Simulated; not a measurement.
Consider a 40-atom cell of (Li,Mg)(Nb,Ti)O3 started in the LiNbO3 type structure, site fractions Li 0.125, Mg 0.875, Nb 0.125, Ti 0.875, short-range order -0.14 in the first shell of the mixed sites (0 is random, a negative value favours unlike neighbours), space group P1 at the end. Its start:

```yaml
crystal:
  lattice:
    - [0.00038, -5.93699, -4.62081]
    - [-5.14163, 2.96813, -4.61993]
    - [5.14128, 2.96750, -4.61995]
  atoms:
    - { symbol: Mg, position: [0.78187, 0.78985, 0.28804] }
    - { symbol: Mg, position: [0.78233, 0.28321, 0.78235] }
    - { symbol: Mg, position: [0.29321, 0.79188, 0.78656] }
    - { symbol: Mg, position: [0.29257, 0.28576, 0.29372] }
    - { symbol: Li, position: [0.29215, 0.27438, 0.77619] }
    - { symbol: Mg, position: [0.29066, 0.78668, 0.28726] }
    - { symbol: Mg, position: [0.78082, 0.28585, 0.29142] }
    - { symbol: Mg, position: [0.78217, 0.79232, 0.78511] }
    - { symbol: Ti, position: [0.50033, 0.49885, 0.99867] }
    - { symbol: Ti, position: [0.50041, 0.00351, 0.50031] }
    - { symbol: Ti, position: [0.99951, 0.50183, 0.50223] }
    - { symbol: Ti, position: [0.00455, 0.00009, 0.00094] }
    - { symbol: Ti, position: [0.00205, 0.00219, 0.50003] }
    - { symbol: Nb, position: [0.00543, 0.49398, 0.99493] }
    - { symbol: Ti, position: [0.49943, 0.00673, 0.99946] }
    - { symbol: Ti, position: [0.49716, 0.49994, 0.50813] }
    - { symbol: O, position: [0.73387, 0.03705, 0.40824] }
    - { symbol: O, position: [0.73311, 0.54070, 0.90468] }
    - { symbol: O, position: [0.23258, 0.03354, 0.91420] }
    - { symbol: O, position: [0.23058, 0.53827, 0.40947] }
    - { symbol: O, position: [0.90730, 0.73266, 0.53870] }
    - { symbol: O, position: [0.90594, 0.23448, 0.03934] }
    - { symbol: O, position: [0.40620, 0.72875, 0.03860] }
    - { symbol: O, position: [0.41459, 0.23425, 0.53223] }
    - { symbol: O, position: [0.03807, 0.90616, 0.23223] }
    - { symbol: O, position: [0.03300, 0.40884, 0.73452] }
    - { symbol: O, position: [0.53721, 0.91139, 0.73321] }
    - { symbol: O, position: [0.53912, 0.40853, 0.22970] }
    - { symbol: O, position: [0.03796, 0.23356, 0.40651] }
    - { symbol: O, position: [0.03942, 0.73635, 0.90339] }
    - { symbol: O, position: [0.54328, 0.23351, 0.91143] }
    - { symbol: O, position: [0.53641, 0.73112, 0.41012] }
    - { symbol: O, position: [0.23279, 0.91003, 0.53843] }
    - { symbol: O, position: [0.23648, 0.40536, 0.04776] }
    - { symbol: O, position: [0.73128, 0.90764, 0.03694] }
    - { symbol: O, position: [0.73279, 0.40777, 0.53823] }
    - { symbol: O, position: [0.90849, 0.03906, 0.73187] }
    - { symbol: O, position: [0.90387, 0.53948, 0.23312] }
    - { symbol: O, position: [0.40851, 0.03747, 0.23384] }
    - { symbol: O, position: [0.40930, 0.54377, 0.73468] }
```

Calculation: PBE (plane waves to 420 eV, PAW). Scalar-relativistic, without spin–orbit coupling; the runs are not spin-polarised; PBE gaps are too small against experiment. Its k-point mesh 3×3×3, Fermi–Dirac width 0.01 eV.

Predict the alloy's volume, bond lengths and gap.


```
Item                                                                                                                                                                                                                      Result
----------------------------------------------  --------------------------------------------------------------------------------------------------------------------------------------------------------------------------------
volume per atom                                                                                                                                                                                                         10.57 Å³
Mg–Ti bonds                                                                                                                                                                         3.174 Å on average, from 2.963 to 3.433 (43)
Mg–O bonds                                                                                                                                                                          2.117 Å on average, from 2.030 to 2.222 (42)
O–Ti bonds                                                                                                                                                                          2.018 Å on average, from 1.813 to 2.250 (42)
Mg–Nb bonds                                                                                                                                                                          3.268 Å on average, from 3.016 to 3.492 (6)
check of the structure type                     not passed: over a tenth of the atoms count other neighbours than the ideal type within 1.2 times their shortest bond (scaled by covalent radii), so no mixing enthalpy is given
PBE gap over the mesh and listed points off it                                                                                                                                                                           3.35 eV
```
